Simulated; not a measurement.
Base system: ZnS in the zinc blende structure (space group F-43m, No. 216; a = 5.443 Å). Axes: x, y, z lie along the cube axes.

Levels (PAW): PBE (420 eV, without spin-orbit coupling); r2SCAN (500 eV, no SOC).

Its gap is 2.02 eV with PBE and 2.57 eV with r2SCAN.

One thing is altered: tensile biaxial strain of 3.39 % in the plane normal to [001], as in epitaxy on a mismatched substrate; the out-of-plane cell vector and the atoms relax.

With PBE the gap becomes 1.74 eV.

Question: If the r2SCAN correction stayed the same, what would the r2SCAN gap be, and what does the r2SCAN run give?

Answer: A rigid correction of +0.55 eV gives 2.29 eV. The r2SCAN run gives 2.28 eV, so the two effects roughly add.

Single points use the geometry relaxed with PBE. No phonon test of stability was made.
